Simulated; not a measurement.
Starting geometry of a relaxation of a model of amorphous Ge-Sb-Te (Ge7Sb14Te28), as a machine-learned potential (CHGNet) and a short ab initio anneal left it, thermal displacements included (the thermostat lags, so the frame can be far hotter than the set 300 K). It is a model cell: composition and starting density were chosen by hand, and all elements were melted together.

```yaml
crystal:
  lattice:
    - [11.69527, 0.00000, 0.00000]
    - [0.00000, 11.69527, 0.00000]
    - [0.00000, 0.00000, 11.69527]
  atoms:
    - { symbol: Ge, position: [0.65304, 0.65794, 0.15715] }
    - { symbol: Ge, position: [0.73448, 0.56936, 0.66601] }
    - { symbol: Ge, position: [0.91326, 0.61771, 0.85327] }
    - { symbol: Ge, position: [0.29200, 0.14202, 0.75130] }
    - { symbol: Ge, position: [0.22763, 0.27481, 0.56139] }
    - { symbol: Ge, position: [0.85072, 0.28181, 0.32585] }
    - { symbol: Ge, position: [0.04160, 0.87360, 0.22595] }
    - { symbol: Sb, position: [0.50443, 0.43661, 0.36638] }
    - { symbol: Sb, position: [0.25016, 0.50371, 0.32586] }
    - { symbol: Sb, position: [0.26828, 0.89571, 0.04599] }
    - { symbol: Sb, position: [0.49328, 0.57014, 0.96792] }
    - { symbol: Sb, position: [0.23595, 0.26635, 0.04832] }
    - { symbol: Sb, position: [0.60573, 0.86419, 0.48445] }
    - { symbol: Sb, position: [0.91775, 0.27758, 0.71938] }
    - { symbol: Sb, position: [0.46487, 0.05487, 0.41980] }
    - { symbol: Sb, position: [0.86471, 0.57237, 0.15380] }
    - { symbol: Sb, position: [0.12286, 0.60981, 0.63268] }
    - { symbol: Sb, position: [0.11846, 0.96489, 0.57315] }
    - { symbol: Sb, position: [0.71247, 0.99751, 0.09455] }
    - { symbol: Sb, position: [0.06365, 0.70394, 0.05397] }
    - { symbol: Sb, position: [0.53802, 0.22778, 0.76230] }
    - { symbol: Te, position: [0.37143, 0.37973, 0.85080] }
    - { symbol: Te, position: [0.26925, 0.23143, 0.31119] }
    - { symbol: Te, position: [0.94395, 0.09824, 0.45531] }
    - { symbol: Te, position: [0.64858, 0.37203, 0.58185] }
    - { symbol: Te, position: [0.63736, 0.19708, 0.29553] }
    - { symbol: Te, position: [0.36253, 0.45980, 0.60831] }
    - { symbol: Te, position: [0.23945, 0.80831, 0.82141] }
    - { symbol: Te, position: [0.76606, 0.03385, 0.59741] }
    - { symbol: Te, position: [0.71322, 0.50183, 0.88797] }
    - { symbol: Te, position: [0.17535, 0.71818, 0.41766] }
    - { symbol: Te, position: [0.05732, 0.04862, 0.07742] }
    - { symbol: Te, position: [0.80811, 0.53034, 0.40299] }
    - { symbol: Te, position: [0.04928, 0.41601, 0.85081] }
    - { symbol: Te, position: [0.03378, 0.43088, 0.50078] }
    - { symbol: Te, position: [0.25881, 0.53067, 0.08666] }
    - { symbol: Te, position: [0.06634, 0.06930, 0.80043] }
    - { symbol: Te, position: [0.53195, 0.83027, 0.05230] }
    - { symbol: Te, position: [0.80519, 0.86900, 0.28067] }
    - { symbol: Te, position: [0.57313, 0.71527, 0.69356] }
    - { symbol: Te, position: [0.48106, 0.68555, 0.31632] }
    - { symbol: Te, position: [0.25331, 0.97562, 0.32179] }
    - { symbol: Te, position: [0.83414, 0.81352, 0.97465] }
    - { symbol: Te, position: [0.37877, 0.93725, 0.64273] }
    - { symbol: Te, position: [0.40194, 0.08358, 0.01852] }
    - { symbol: Te, position: [0.95388, 0.33006, 0.10536] }
    - { symbol: Te, position: [0.59779, 0.38851, 0.14024] }
    - { symbol: Te, position: [0.93442, 0.77563, 0.63889] }
    - { symbol: Te, position: [0.73913, 0.20831, 0.90290] }
```

All values below come from PBE, scalar-relativistic without spin-orbit coupling, PAW (unnamed code default set, large-core Te) (plane waves to 420 eV). Sampling: one k-point at (1/4, 1/4, 1/4); Fermi-Dirac width 0.05 eV; no spin polarisation. The cell may change its shape at fixed volume.

Neighbours within Ge-Ge 2.85 Å, Ge-Sb 3.11 Å, Ge-Te 3.18 Å, Sb-Sb 3.34 Å, Sb-Te 3.42 Å, Te-Te 3.31 Å count as bonded.

**Question.** What does the relaxation do?

**Answer.** The energy falls by 142 meV/atom in 35 steps, and the largest force component goes from 1.17 to 0.017 eV/Å. The calculation finished and met its thresholds. Stress components of up to 1.2 GPa stay. Mean coordination at one set of cut-offs (metal atoms count anions alone where O, N, F or Cl are present): Ge 4.14 to 3.71, Sb 5.00 to 4.57, Te 3.32 to 3.36. A later run seeded with moments lost them.

**Question.** Which 12 atoms move most, and how (Å, apart from the cell's own change and a common shift)?

**Answer.** 
```
atom     dx     dy     dz
----  -----  -----  -----
Ge1    0.39   0.89  -1.69
Te28   0.05  -0.08   1.87
Ge3    0.97   1.03  -1.01
Te30   1.17   0.40  -1.06
Te24  -1.05   0.34   1.09
Te22   0.99   1.18   0.13
Sb15  -0.44  -0.51   1.36
Te38   0.21   1.07  -0.98
Sb10   0.49   0.99   0.89
Sb11  -0.75   0.52   1.05
Te29  -0.35  -0.85   1.04
Te45  -0.37   1.11  -0.67
```
